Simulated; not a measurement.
## TeO₂ (Pbca, No. 61)

Method: PBE-D4 (plane waves, PAW).

Run with plane-wave cutoff 520 eV, 6×6×4 k mesh (along the axes of the cell as run), Fermi–Dirac smearing 0.01 eV, scalar-relativistic PAW data made under PBE.

Cell (relaxed at this level):

```
O2Te
1.0
    5.42114     0.00000     0.00000
    0.00000     5.70399     0.00000
    0.00000     0.00000    11.80918
Te O
8 16
Direct
  0.02128   0.37190   0.12044
  0.47872   0.87190   0.12044
  0.52128   0.12810   0.87956
  0.52128   0.37190   0.37956
  0.47872   0.62810   0.62044
  0.02128   0.12810   0.62044
  0.97872   0.87190   0.37956
  0.97872   0.62810   0.87956
  0.64535   0.16542   0.03183
  0.85465   0.66542   0.03183
  0.14535   0.33458   0.96817
  0.14535   0.16542   0.46817
  0.85465   0.83458   0.53183
  0.64535   0.33458   0.53183
  0.35465   0.66542   0.46817
  0.35465   0.83458   0.96817
  0.21581   0.07649   0.17392
  0.28419   0.57649   0.17392
  0.71581   0.42351   0.82608
  0.71581   0.07649   0.32608
  0.28419   0.92351   0.67392
  0.21581   0.42351   0.67392
  0.78419   0.57649   0.32608
  0.78419   0.92351   0.82608
```

```
Quantity            Value
---------------  --------
bulk modulus B0  38.4 GPa
band gap          2.12 eV
```

Note: the bulk modulus comes from volumes at which shape and atoms were relaxed.

Spin–orbit coupling is not included.

The computed numbers hold no vibrational or temperature effects.

The program is a first-principles code.
